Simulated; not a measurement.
Start from Ge2Sb2Te5 (space group P-3m1, No. 164; a = 4.233 Å, c = 17.441 Å). Axes: x lies along a and z along c of the hexagonal cell.

(Cell as relaxed with PBE-D3(BJ). The layers follow the Petrov stacking, Te-Ge-Te-Sb-Te-Sb-Te-Ge-Te, with the Ge layers nearest the van der Waals gap. The Kooi-De Hosson stacking, with Ge and Sb swapped, has the same space group and can differ in its gap.)

Levels (PAW): PBE-D3(BJ) (420 eV, spin-orbit coupling left out); r2SCAN+rVV10 (500 eV, no spin-orbit coupling).

Each level relaxes its own structure.

```csv
base,PBE-D3(BJ),r2SCAN+rVV10
volume per atom,30.07 Å³,30.22 Å³
lattice parameter a,4.233 Å,4.213 Å
band gap,zero,zero
```

Perturbation: compressive biaxial strain of 1.15 % in the plane normal to [001], as in epitaxy on a mismatched substrate; the out-of-plane cell vector and the atoms relax.

| quantity | PBE-D3(BJ) | r2SCAN+rVV10 |
|---|---|---|
| volume per atom | 29.84 Å³ | 29.92 Å³ |
| pressure (mean of the normal stresses, compression positive) | 0.5 GPa | 0.6 GPa |
| band gap | zero | zero |

PBE-D3(BJ)'s volume per atom lies 0.086 Å³ below r2SCAN+rVV10's (0.3 %); the two agree on the band gap. Neither level is exact; r2SCAN+rVV10 is the comparison here, not a measurement.

Spin-orbit coupling, missing from the scalar runs, can matter with Sb and Te. Stability against distortions was not tested. The final runs are not spin-polarised. The program warned that a D3 coordination switch lies within reach, so dispersion energies are less smooth here. The zero or small gap of Ge2Sb2Te5 can change with the level of theory.
